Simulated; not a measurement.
Amorphous gallium oxide (Ga$_{30}$O$_{45}$), 75 atoms at 4.86 g/cm³, one PBE-relaxed geometry, zone centre. Methods: PBE, scalar-relativistic without spin-orbit coupling; r2SCAN, scalar-relativistic without spin-orbit coupling; HSE06, scalar-relativistic without spin-orbit coupling. Plane waves to 420 eV (r2SCAN 500 eV); exact exchange is cut at the cell's faces. At PBE the levels at the filled edge of the gap are localised (band-tail or defect states), and the nearest spread-out levels lie 1.8 eV apart at the zone centre. All rungs ran without spin polarisation.

It comes from a melt-quench run on a machine-learned potential (CHGNet), relaxed afterwards by DFT. O atoms were pushed apart under 1.9 Å during the dynamics, to hinder bonds among them. The hot cell started wider than the set density and was brought back towards it in steps. It is the lowest in DFT energy of 2 quenches. It is a model cell: composition and starting density were chosen by hand, and all elements were melted together. No dispersion term was used. Its density started from a set value of 4.86 and ended at 4.86 g/cm³. The simulated quench (nominally 88 K/ps over its main leg) is rapid and tends to freeze in more defects than a deposited or slowly cooled glass has. One small periodic cell is one sample of the glass; other quenches scatter about these values. The volume was held where the preparation left it and the shape relaxed, at a PBE pressure of -1.9 GPa (tension). Stress components on the final sampling reach 2.0 GPa.

The relaxation ran on the zone centre alone. At PBE the level gap is 0.94 eV on a 2×2×2 Γ-centred mesh, and the spacing at the zone centre alone 0.93 eV.

**Question.** What zone-centre spacing does r2SCAN give, roughly?

**Answer.** 1.40 eV (+0.47 eV against PBE).

**Question.** What zone-centre spacing does HSE06 give, roughly?

**Answer.** 2.51 eV (+1.58 eV against PBE).

The highest filled and the lowest empty state spread over these numbers of atoms (participation numbers): PBE: 2.4 and 68.7; r2SCAN: 2.3 and 68.4; HSE06: 2.3 and 68.3.
